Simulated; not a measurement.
Phonon-limited transport in metals: Li (P6_3/mmc) under several functionals (unnamed code without spin-orbit coupling). The PBE cell:

```cif
data_Li2
_chemical_formula_sum 'Li2'
_space_group_name_H-M_alt 'P63/mmc'
_space_group_IT_number 194
_space_group_name_Hall '-P 6c 2c'
_cell_length_a 3.07330
_cell_length_b 3.07330
_cell_length_c 4.93644
_cell_angle_alpha 90.000
_cell_angle_beta 90.000
_cell_angle_gamma 120.000
loop_
_atom_site_label
_atom_site_type_symbol
_atom_site_symmetry_multiplicity
_atom_site_Wyckoff_symbol
_atom_site_fract_x
_atom_site_fract_y
_atom_site_fract_z
_atom_site_occupancy
Li1 Li 2 c 0.33333 0.66667 0.25000 1
```

| Functional | cell relaxed with | volume (Å³/atom) | resistivity at 300 K | mean free path at 300 K | electron-phonon coupling λ | logarithmic mean phonon energy |
|---|---|---|---|---|---|---|
| LDA | LDA | 18.98 | 11.3 μΩ·cm | 8.9 nm | 0.41 | 21 meV |
| PBE | PBE | 20.19 | 9.8 μΩ·cm | 10.8 nm | 0.35 | 21 meV |

Metals; harmonic phonons alone scatter; means over directions. The mean free path is weighted by the current that each state carries. Halving the electron mesh moves these values by up to 9 %; q meshes are mostly untested. Spin-orbit coupling is left out. The LDA cell has a = 2.973 Å and c = 4.959 Å, so the two cells differ in shape as well as in volume. So large a difference in c/a is unusual between functionals for a simple close-packed metal and may come from the k-mesh and smearing of the relaxations. The rows don't separate the functional's own effect from that of the cell.

Li (P6_3/mmc) is not the form stable at room temperature and pressure; it is a metastable, high-pressure, high- or low-temperature or hypothetical form.
